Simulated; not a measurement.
Troubleshooting the program: a failed run on NaTaO3 (Pm-3m, 5 atoms in the cell). The aim is a self-consistent single point with DFT, PBEsol, plane waves, default PAW files made with PBE.

Cell that was meant: a = 3.9310 Å, b = 3.9310 Å, c = 3.9310 Å, α = 90.00°, β = 90.00°, γ = 90.00°.

Part of the input:

Input:
```yaml
  pseudopotentials: { kind: paw }
scf:
  occupations: { method: cold, width: 0.1 }
  max_iter: 2
output:
  forces: true
  eigenvalues: true
```

Log, with long lists cut:

```
SCF iter   1: F=—  HF=-12970.669852 eV  |F-HF|=—  |Δ(HF+E_count)|=         —  Δρ=1.69e-2  dr2=1.53e-1  ethr=1.77e-3  ⟨swp⟩=3.8  Hψ=4620  notcnv=0
all-band conjugate gradients solve this SCF's bands
preconditioner: auto → Resta (q_TF=auto, 2.545 Å⁻¹)
SCF iter   2: F=—  HF=-12970.635285 eV  |F-HF|=—  |Δ(HF+E_count)|=   3.46e-2  S|Δr|=    0.00e0  Δρ=4.52e-3  dr2=7.86e-3  ethr=3.81e-4  ⟨swp⟩=3.5  Hψ=3125  notcnv=0
Error: did not converge after 2 iterations: dr2 = 7.86e-3 (threshold 1.00e-7), under the density mixer `msr1`, which `scf.mixing.algorithm: auto` chose by the deck's other keys (type `scf.mixing.algorithm: msr1` to keep it); raise `scf.max_iter`, which need not help a stalled SCF, or adjust the mixing (`scf.mixing`) or, under a smearing, its width (`scf.occupations.width`, in either direction: another width is another result); this SCF holds its density and magnetisation to the symmetry operations that it keeps, and cannot end on a state that breaks one of them: if the state sought breaks one, re-run with `crystal.symmetry.detect: false`, without `crystal.symmetry.time_reversal: [...]
```

Question: What caused this, and what should be changed?

Answer: The fault is an iteration limit that is too low. The loop is cut before its threshold is met, so whatever is printed at the end is not self-consistent. To fix it, raise the limit, or leave it to the default. The run ended unconverged after 2 iterations.

The sound input it was made from differs as follows (other fixes are possible):
```diff
-  max_iter: 2
```

With that input, the run converged in 7 iterations: free energy E − TS (on the zero of these files) -12970.6334 eV; pressure 2.29 GPa (DFT, PBEsol, plane waves, default PAW files made with PBE).

On the sound input: the starting cell comes from a database of published, mostly measured structures (it also holds non-ambient and calculated ones), without a prior relaxation at this level. Spin polarisation is off. The program's pressure includes its estimate of the finite-basis (Pulay) stress. Without the estimate this run gives 1.67 GPa.
